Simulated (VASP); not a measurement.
## Pt: transverse stress against strain

Pt (fcc, Fm-3m, 15.004 Å³/atom at rest, cube axes along x, y and z) under an equal strain ε along x and y, with z held. PBEsol in VASP (plane waves, PAW), 480 eV, 20×20×20 Γ-centred mesh, Methfessel-Paxton smearing 0.10 eV; the cell holds one atom, so there are no ion positions to relax. Stress is positive for a compressed cell.

Here s stands for strain and y for stress zz.

| strain (%) | stress zz (GPa) |
|---|---|
| -1.50 | 8.39 |
| -1.00 | 5.51 |
| -0.50 | 2.77 |
| 0.00 | 0.16 |
| 0.50 | -2.33 |
| 1.00 | -4.71 |
| 1.50 | -6.97 |
| 3.00 | ? |

The 7 complete rows are fitted with a straight line, y against s. Means: s 0, y 0.403. About the means, the sum of products is -35.810 and the sum of squares of s is 7.0000; the slope is their ratio. Least squares gives y = 0.403 - 5.1157·s. Residuals (row less fit): 0.313, -0.009, -0.191, -0.243, -0.175, 0.003, 0.301; standard error 0.251 (degrees of freedom: 5). The slope gives the elastic constant 2C12 = 512 ± 9 GPa.

**Question.** Estimate the missing y (s = 3.00); what did the run itself give?

**Answer.** y = 0.403 - 5.1157 × 3.0 = -14.944 GPa. The calculation gives -13.10 GPa, 1.844 GPa above the prediction (8.6 % of the range of y in the table once this value is filled in). The row lies outside the fitted rows, so this is an extrapolation. From the scatter of the fitted rows alone, a prediction at this place has a standard error of 0.391 GPa, so the miss is 4.7 times that.

One order more, fitted to all 13 runs of the series, follows each within 0.08, so the miss is the next term of a smooth law. In a metal these values are sensitive to mesh and smearing; energies are taken to zero smearing, stresses follow the free energy. Rows are the converged runs of the series near zero and its far end; series whose fitted rows scatter by over a few per cent of the range, as at a crossing or softening among them, aren't shown in this form. Most that stay on the fit to the last digits aren't either.
